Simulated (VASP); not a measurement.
BAs: energy against the displacement of an atom

BAs (zinc blende, F-43m, 13.631 Å³/atom and stress up to 0.01 GPa in the relaxed cell, cube axes along x, y and z) under a displacement u of the As atom at (1.194, 1.194, 1.194) Å, one of 2 in the cell, and of all its periodic images, along (1, 1, 1). PBEsol in VASP (plane waves, PAW), 600 eV, 12×12×12 Γ-centred mesh, Gaussian smearing 0.05 eV; the cell and the other atoms are held.

Here u stands for displacement and y for E less E0.

```csv
displacement (Å),E less E0 (meV/cell)
-0.180,?
-0.070,43.9
-0.040,13.9
-0.020,3.4
0.000,0.0
0.020,3.3
0.040,12.7
0.070,37.6
```

Taking a parabola for y over the 7 complete rows: Least squares gives y = 0.01 - 35.58·u + 8313.7·u². Residuals (row less fit): 0.66, -0.84, -0.65, -0.01, 0.68, 0.81, -0.66; standard error 0.88 (degrees of freedom: 4). Twice the quadratic coefficient is the force constant of this zone-centre displacement, 16.6 ± 0.3 eV/Å².

Problem. Estimate the missing y (u = -0.180); what did the run itself give?

Solution. y = 0.01 - 35.58 × (-0.18) + 8313.7 × (-0.18)² = 275.78 meV/cell. The calculation gives 325.5 meV/cell, 49.72 meV/cell above the prediction (15.3 % of the range of y in the table). The row lies outside the fitted rows, so this is an extrapolation. From the scatter of the fitted rows alone, a prediction at this place has a standard error of 5.48 meV/cell, so the miss is 9.1 times that.

A polynomial of degree 3 through the 12 other runs of the series gives 324.1 there, so most of the miss is curvature that the fit leaves out. Rows are the converged runs of the series near zero and its far end, less any whose ions stayed unrelaxed beside relaxed ones; series whose fitted rows scatter by over a few per cent of the range, as at a crossing or softening among them, aren't shown in this form. Most that stay on the fit to the last digits aren't either.
